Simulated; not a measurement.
# A computed series for BaSnO3: point defects

Start from a 10-atom supercell of BaSnO₃ in the cubic perovskite structure (space group Pm-3m, No. 221) at its relaxed geometry.

```
CELL_PARAMETERS angstrom
      4.13130    -4.13130     0.00000
      0.00000     4.13130    -4.13130
      0.00000     4.13130     4.13130
ATOMIC_POSITIONS crystal
  Ba 0.00000 0.00000 0.00000
  Ba 0.00000 0.50000 0.50000
  Sn 0.50000 0.25000 0.75000
  Sn 0.50000 0.75000 0.25000
  O  0.00000 0.00000 0.50000
  O  0.00000 0.50000 0.00000
  O  0.50000 0.50000 0.50000
  O  0.50000 0.00000 0.00000
  O  0.50000 0.00000 0.50000
  O  0.50000 0.50000 0.00000
```

One neutral defect a cell, atoms relaxed at fixed cell.

The values are results of plane-wave PAW DFT at the r2SCAN level (unnamed code 500 eV), without spin-orbit coupling, not measurements.

| variant | largest displacement of a host atom from its site in the perfect cell | pressure |
|---|---|---|
| perfect supercell | – | 0.0 GPa |
| Sn on a Ba site (antisite) | [?] | [?] |
| Ba vacancy, symmetric start | 0.00 Å | -4.2 GPa |
| O interstitial (started 1.76 Å from the nearest host atom) | 0.39 Å | 15.7 GPa |

Q: What belongs in the blanks?

A: 
- Sn on a Ba site (antisite), largest displacement of a host atom from its site in the perfect cell: 0.25 Å
- Sn on a Ba site (antisite), pressure: -1.4 GPa

Other magnetic orders, which the real material may have, were not ruled out. In so small a cell the defect repeats every few ångströms: this is an ordered compound, not a dilute defect. A case with no gap was solved on a k-mesh chosen for an insulator, which is coarse for it. Defects with a symmetric start kept the site's symmetry and may sit on a saddle; the others started slightly shaken. Seeded moments were not kept for Sn on a Ba site (antisite) and O interstitial (started 1.76 Å from the nearest host atom).
